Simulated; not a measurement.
(Pb,Sn)Se: PbSn3Se4

A 32-atom cell of (Pb,Sn)Se started in the rock salt structure, site fractions Pb 0.250, Sn 0.750, short-range order -0.06 in the first shell of the mixed sites (0 is random, a negative value favours unlike neighbours), space group Fmm2 at the end, an ordered arrangement that its symmetry holds.

The mixing enthalpy is taken against the end members in the rock salt type (which need not be the stable form of SnSe), relaxed in the same cell and mesh, with SnSe held in the symmetric form, which may not be a minimum.

Level of theory: PBE (plane waves to 420 eV, PAW). Spin–orbit coupling is left out; with elements this heavy it can move edges by tenths of an eV. Its k-point mesh 3×3×3, Fermi–Dirac width 0.01 eV.

The volume per atom is 28.46 Å³ and the Se–Sn bonds is 3.043 Å on average, from 3.003 to 3.061 (72). The Pb–Se bonds is 3.084 Å on average, from 3.047 to 3.100 (24). The mixing enthalpy per site of the mixed sublattice is 6 meV. The departure of the mean lattice parameter from Vegard's line comes out as under 0.15 %, inside the noise of the relaxations and the PBE gap over the mesh and listed points off it is 0.12 eV.

```
CELL_PARAMETERS angstrom
     -6.10635     6.10602     6.10635
      6.10537    -6.10602     6.10537
      6.10635     6.10602    -6.10635
ATOMIC_POSITIONS crystal
  Sn 0.00029 0.25000 0.74971
  Sn 0.00029 0.49916 0.49887
  Sn 0.00031 0.75000 0.25092
  Sn 0.25113 0.00084 0.74971
  Pb 0.00022 0.00078 0.00056
  Sn 0.24962 0.25000 0.50038
  Sn 0.24979 0.50011 0.25032
  Sn 0.49908 0.75000 0.74969
  Pb 0.25065 0.75000 0.00029
  Sn 0.49968 0.99989 0.50021
  Sn 0.50029 0.25000 0.24971
  Pb 0.74944 0.49922 0.74978
  Sn 0.49965 0.49934 0.99969
  Pb 0.74971 0.75000 0.49935
  Sn 0.75031 0.00066 0.25035
  Sn 0.74962 0.25000 0.00038
  Se 0.49996 0.75000 0.25004
  Se 0.50298 0.00303 0.00000
  Se 0.49704 0.24706 0.75002
  Se 0.75000 0.49697 0.24702
  Se 0.49383 0.49694 0.49695
  Se 0.74690 0.75000 0.00310
  Se 0.74688 0.00306 0.75001
  Se 0.99998 0.25294 0.25296
  Se 0.75003 0.24700 0.49697
  Se 0.99999 0.49694 0.00312
  Se 0.00325 0.75000 0.74675
  Se 0.25305 0.00306 0.25617
  Se 0.00303 0.00303 0.50005
  Se 0.25303 0.25300 0.99997
  Se 0.24995 0.49697 0.74697
  Se 0.25000 0.75000 0.50000
```
